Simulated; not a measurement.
Functionals compared on H on the unreconstructed (101) (indexed on the two-atom tetragonal cell) surface of TiAl (top plane Al + Ti), one in a 2x1 cell, started at the site 'top Ti', in the program (plane waves, PAW). The structure was relaxed with PBE, in which H left the top site for a hollow between one Ti (1.88 Å away) and two Al (2.00 Å), so all rows are for the hollow; the other rows are single points on it, each with its references at the same level. Adsorption energies are per H atom, against the clean slab and half an H2 molecule. Cutoff 420 eV (500 eV for r2SCAN).

Model: 17-atom slab, 7.1 Å thick at the start under the adsorbate (thin: gaps and levels are the slab's own), 5x6x1 mesh, Fermi-Dirac 0.1 eV, dipole correction, 8 atoms held, the rest relaxed; held to the start's symmetry, so lower structures may exist; no spin, no spin-orbit, no U, no dispersion correction.

| functional | adsorption energy (eV) | work function of the top face (eV) | change of the work function (eV) | rough cost of the single point |
|---|---|---|---|---|
| PBE | -0.20 | 4.41 | 0.12 | – |
| RPBE | -0.09 | 4.31 | 0.11 | about 50 core-seconds (a rough figure) |
| r2SCAN | -0.22 | 4.48 | 0.10 | very roughly 90 core-seconds |

The program is a code for electronic structure.
